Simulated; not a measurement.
**L1₀ (CuAu-type) FePd**

Calculation: BLYP (plane waves, PAW).

Numerical settings: plane-wave cutoff 520 eV, 20×20×16 k mesh (along the axes of the cell as run), Fermi–Dirac smearing 0.05 eV, spin-polarised with parallel moments, scalar-relativistic PAW data made under PBE.

Cell (relaxed at this level):

```cif
data_FePd
_chemical_formula_sum 'Fe1 Pd1'
_space_group_name_H-M_alt 'P 1'
_space_group_IT_number 1
_cell_length_a 2.76122
_cell_length_b 2.76122
_cell_length_c 3.83214
_cell_angle_alpha 90.000
_cell_angle_beta 90.000
_cell_angle_gamma 90.000
loop_
_space_group_symop_operation_xyz
  'x, y, z'
loop_
_atom_site_label
_atom_site_type_symbol
_atom_site_fract_x
_atom_site_fract_y
_atom_site_fract_z
_atom_site_occupancy
Fe1 Fe 0.00000 0.00000 0.00000 1
Pd1 Pd 0.50000 0.50000 0.50000 1
```
Starting moments (μB, in the order of the record's atoms Fe Pd): 3.0 0.0.

| Quantity | Value |
|---|---|
| bulk modulus | 140 GPa |
| band gap | none |
| magnetic moment (largest site, within a sphere) | 3.01 μB |
| pressure derivative B′ of the bulk modulus | 5.1 |

Note: the bulk modulus comes from volumes at which shape and atoms were relaxed.

Moments are spin moments.

Spin–orbit coupling is not included.

Computed values are for the static lattice.
